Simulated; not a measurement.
# BaZrO3, response to strain

The parent structure is BaZrO$_{3}$ in the cubic perovskite structure (space group Pm-3m, No. 221).

```
CELL_PARAMETERS angstrom
      4.22716     0.00000     0.00000
      0.00000     4.22716     0.00000
      0.00000     0.00000     4.22716
ATOMIC_POSITIONS crystal
  Ba 0.00000 0.00000 0.00000
  Zr 0.50000 0.50000 0.50000
  O  0.50000 0.00000 0.50000
  O  0.00000 0.50000 0.50000
  O  0.50000 0.50000 0.00000
```

Cartesian axes are those of the cell as printed.

Strains are applied to the cell and any free atomic positions relax.

Computed with PBE (PAW; 420 eV plane waves; no spin-orbit coupling).

Notes on the quantities. energy relative to the base: free energy F.

```json
[
 {"variant": "base", "band gap": "3.18 eV", "energy relative to the base": "0 meV/atom", "smallest direct gap": "3.40 eV"},
 {"variant": "tensor shear ε_xy = +1.67 %", "band gap": "3.04 eV", "energy relative to the base": "+4.4 meV/atom", "smallest direct gap": "3.22 eV"},
 {"variant": "tensor shear ε_xy = +0.33 %", "band gap": "(withheld)", "energy relative to the base": "+0.2 meV/atom", "smallest direct gap": "3.37 eV"},
 {"variant": "tensor shear ε_xy = +1.00 %", "band gap": "3.10 eV", "energy relative to the base": "+1.6 meV/atom", "smallest direct gap": "(withheld)"},
 {"variant": "tensor shear ε_xy = +1.33 %", "band gap": "3.07 eV", "energy relative to the base": "+2.8 meV/atom", "smallest direct gap": "(withheld)"},
 {"variant": "tensor shear ε_xy = +0.67 %", "band gap": "3.12 eV", "energy relative to the base": "+0.7 meV/atom", "smallest direct gap": "3.33 eV"}
]
```

**Question.** Complete the table.

**Answer.** 
- tensor shear ε_xy = +0.33 %, band gap: 3.15 eV
- tensor shear ε_xy = +1.00 %, smallest direct gap: 3.30 eV
- tensor shear ε_xy = +1.33 %, smallest direct gap: 3.26 eV

No phonon test of stability was made.
